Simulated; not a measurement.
The reference is BP in the zinc blende structure (space group F-43m, No. 216; a = 4.537 Å). Axes: x, y, z lie along the cube axes.

Computed with r2SCAN, spin-orbit coupling left out.

Before the change:

The valence-band top at Γ is 0.00, 0.00, 0.00 eV and the band gap is 1.41 eV. The smallest direct gap comes out as 3.60 eV.

Modification: a free-standing slab of 6 layers (12 atoms, 2 a layer) is cut normal to [110], with 15 Å of vacuum and the in-plane cell held at bulk. Its surfaces are bare, and the atoms are relaxed (they move by up to 0.40 Å).

Task: How does this affect the valence-band top at Γ?

Result: The valence-band top at Γ (three highest levels, from the VBM) goes from 0.00, 0.00, 0.00 eV to 0.00, -0.09, -0.53 eV.

Task: What happens to the band gap?

Result: The band gap drops by 0.68 eV (1.41 eV → 0.73 eV).

Task: Estimate the effect on the gap character.

Result: The gap character comes out as indirect, Γ → X.

Task: How does this affect the smallest direct gap?

Result: The smallest direct gap decreases by 1.82 eV, from 3.60 eV to 1.78 eV.

Whether these cells are dynamically stable was not tested. k-point labels follow each cell's own Brillouin zone.
